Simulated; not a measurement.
GaN (model structure, started from the GeS type, Fm-3m, No. 225, 8 atoms in the cell; like a known high-pressure phase) was calculated with PBEsol (PAW).

Run with plane-wave cutoff 500 eV, 6×14×12 k mesh (along the axes of the cell as run), Fermi–Dirac smearing 0.05 eV, scalar-relativistic PAW data made under PBE.

Cell (relaxed at this level):

```xyz
8
Lattice="8.4387 0.0000 0.0000 0.0000 2.9835 0.0000 0.0000 0.0000 2.9838" Properties=species:S:1:pos:R:3 pbc="T T T"
Ga     1.0548     0.7459     0.7460
Ga     3.1645     2.2376     2.2378
Ga     7.3839     2.2376     2.2378
Ga     5.2742     0.7459     0.7459
N      7.3839     0.7459     0.7459
N      5.2742     2.2376    -0.7459
N      1.0549     2.2376     2.2378
N      3.1645     0.7459     3.7297
```

**Question.** Estimate the band gap that the calculation returns.

**Answer.** 
band gap: 0.54 eV (on the SCF k mesh)

Spin–orbit coupling is not included.

Static lattice: no zero-point or thermal effects.

The result took roughly 6 core-minutes.

A model structure was made by putting elements into a prototype or built by hand; it is no filed structure, need not be a known phase, and can be a saddle point held by its symmetry.

The program is an electronic-structure code.
